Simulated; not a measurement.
AlN: response to strain

Base system: AlN in the wurtzite structure (space group P6_3mc, No. 186; a = 3.114 Å, c = 4.983 Å). Axes: x lies along a and z along c of the hexagonal cell.

Strains are applied to the cell and any free atomic positions relax.

Method: PBEsol (PAW; 420 eV plane waves; no SOC).

Candidates:
(a) tensor shear ε_xz = +2.00 %
(b) tensor shear ε_xz = +1.33 %
(c) tensor shear ε_xz = +1.67 %

Notes on the quantities. energy relative to the base: free energy F.

Problem. Order them by energy relative to the base, lowest first.

Solution. (b) tensor shear ε_xz = +1.33 % (+2.6 meV/atom), (c) tensor shear ε_xz = +1.67 % (+4.0 meV/atom), (a) tensor shear ε_xz = +2.00 % (+5.8 meV/atom)

Stability against distortions was not tested.
